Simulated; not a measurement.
A self-consistent single point of the (111) slab of SrF2 (cut from a parent of space group no. 225; 9 atoms in the cell) with the unnamed code.

Computed with PBE (plane waves, PAW; the unnamed code).

```
SrF2
1.0
    4.08071     0.00000     0.00000
    2.04036     3.53400     0.00000
    0.00000     0.00000    22.32971
F Sr
6 3
Direct
  0.66667   0.66667   0.31348
  0.33333   0.33333   0.38809
  0.00000   0.00000   0.46270
  0.66667   0.66667   0.53730
  0.33333   0.33333   0.61191
  0.00000   0.00000   0.68652
  0.00000   0.00000   0.35079
  0.33333   0.33333   0.50000
  0.66667   0.66667   0.64921
```

Reference input (self-consistent single point, DFT, PBE, plane waves, default PAW files): basis.ecutwfc = 420 eV; kpoints.mp_grid.grid = 6 6 1; hamiltonian.xc = pbe; hamiltonian.pseudopotentials = {kind: paw} (the program's default PAW files); scf.occupations.method = fermi_dirac; scf.occupations.width = 0.02 eV. This run's input differs from it in these lines:

Unnamed-code input:
```diff
@@ -17,3 +17,3 @@
 basis:
-  ecutwfc: 420.0
+  ecutwfc: 505.0
 kpoints:
```

Output, abridged:

```
SCF iter   1: F=—  HF=-15501.013809 eV  |F-HF|=—  |Δ(HF+E_count)|=         —  Δρ=9.41e-4  dr2=2.43e-3  ethr=1.77e-3  ⟨swp⟩=14.1  Hψ=2026  notcnv=0  defer=2
all-band conjugate gradients solve this SCF's bands
preconditioner: auto → Resta (q_TF=auto, 2.126 Å⁻¹)
SCF iter   2: F=—  HF=-15501.018174 eV  |F-HF|=—  |Δ(HF+E_count)|=   4.36e-3  Δρ=6.53e-4  dr2=1.09e-3  ethr=3.38e-6  ⟨swp⟩=3.3  Hψ=816  notcnv=0  defer=29
   [... lines left out ...]
SCF iter   4: F=—  HF=-15501.018241 eV  |F-HF|=—  |Δ(HF+E_count)|=   1.43e-4  Δρ=9.22e-5  dr2=2.14e-5  ethr=1.83e-7  ⟨swp⟩=2.4  Hψ=449  notcnv=0  defer=29
SCF iter   5: F=—  HF=-15501.018523 eV  |F-HF|=—  |Δ(HF+E_count)|=   2.82e-4  Δρ=4.14e-5  dr2=4.88e-6  ethr=2.97e-8  ⟨swp⟩=3.1  Hψ=597  notcnv=0  defer=29
SCF iter   6: F=—  HF=-15501.018522 eV  |F-HF|=—  |Δ(HF+E_count)|=   8.17e-7  Δρ=1.25e-5  dr2=4.54e-7  ethr=6.78e-9  ⟨swp⟩=2.0  Hψ=519  notcnv=0  defer=29
SCF iter   7: F=-15501.018523 eV  HF=-15501.018523 eV  |F-HF|=1.84e-9  |Δ(HF+E_count)|=   1.21e-7  Δρ=2.31e-6  dr2=1.06e-8  ethr=1.39e-10  ⟨swp⟩=16.4  Hψ=1874  notcnv=0
SCF 1 converged in 7 iterations: F = -15501.018523 eV  dr2 = 1.06e-8
Free energy (F): -15501.018523 eV
Internal energy: -15501.018523 eV  (E = F + TS)
E sigma→0 (E₀):  -15501.018523 eV
Fermi energy:    0.495948 eV
--- Forces (eV/Å), atoms counted from 1 ---
  atom   1  F      0.00000000    -0.00000000    -0.06668315
  atom   2  F     -0.00000000     0.00000000     0.07452362
  atom   3  F      0.00000000    -0.00000000    -0.08620529
  atom   4  F     -0.00000000     0.00000000     0.08620529
  atom   5  F      0.00000000    -0.00000000    -0.07452362
  atom   6  F      0.00000000     0.00000000     0.06668315
  atom   7  Sr    -0.00000000    -0.00000000    -0.18904540
  atom   8  Sr    -0.00000000    -0.00000000     0.00000000
  atom   9  Sr     0.00000000     0.00000000     0.18904540
--- Stress (GPa, compression-positive) ---
        0.212990       0.000000       0.000000
        0.000000       0.212990       0.000000
       -0.000000       0.000000       0.789321
  P = ⅓ Tr σ = 0.4051 GPa (4.051 kbar)
  The stress holds the Pulay correction. Without it, at fixed plane waves, as pw.x and ABINIT print it: P = 0.4009 GPa
```

The run converged in 7 iterations. Against the reference run the free energy drops by 3.0 meV/atom, the largest force stays at 0.189 eV/Å and the gap on the mesh stays at 6.459 eV.

The starting cell has typed, rounded lattice constants, without a prior relaxation at this level. The slab is cut from that crystal, and its faces are unrelaxed. Its lattice was rescaled by up to half a per cent. Spin polarisation is off, though cut faces can carry moments; a gap of a slab can lie between surface states.
